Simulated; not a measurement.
Response to strain in hypothetical fluorite ZrSe2

Consider ZrSe₂ in the fluorite structure (space group Fm-3m, No. 225; a hypothetical phase, not in the database extracts checked; relaxed with 0.1 eV smearing).

```
CELL_PARAMETERS angstrom
      0.00000     3.25338     3.25338
      3.25338     0.00000     3.25338
      3.25338     3.25338     0.00000
ATOMIC_POSITIONS crystal
  Zr 0.00000 0.00000 0.00000
  Se 0.25000 0.25000 0.25000
  Se 0.75000 0.75000 0.75000
```

Cartesian axes are those of the cell as printed.

Strains are applied to the cell and any free atomic positions relax; under stress the whole cell relaxes.

Method: PBEsol, PAW, 420 eV (scalar-relativistic without spin-orbit coupling).

Notes on the quantities. energy relative to the base: free energy F.

| change | shortest interatomic distance | energy relative to the base | pressure |
|---|---|---|---|
| base | 5.324 bohr | 0 meV/atom | 0.0 GPa |
| isotropic strain −5.71 % | 5.020 bohr | +0.232 eV/atom | 23.2 GPa |
| isotropic strain −0.56 % | 5.295 bohr | +1.9 meV/atom | 1.6 GPa |
| uniaxial strain ε_yy = −4.94 % | 5.238 bohr | +29 meV/atom | 5.0 GPa |
| uniaxial stress, 1 GPa compression along z | 5.318 bohr | +0.5 meV/atom | – |
| tensor shear ε_yz = −2.23 % | 5.296 bohr | -1.3 meV/atom | -0.1 GPa |

Stability under load was not tested beyond the relaxation. The final runs are not spin-polarised. Under tensor shear ε_yz = −2.23 % the cell ends below the base's energy or with stress of the wrong sign: the atoms slid into a distortion or the cell is elastically unstable, so the base is not a stable minimum at this level.
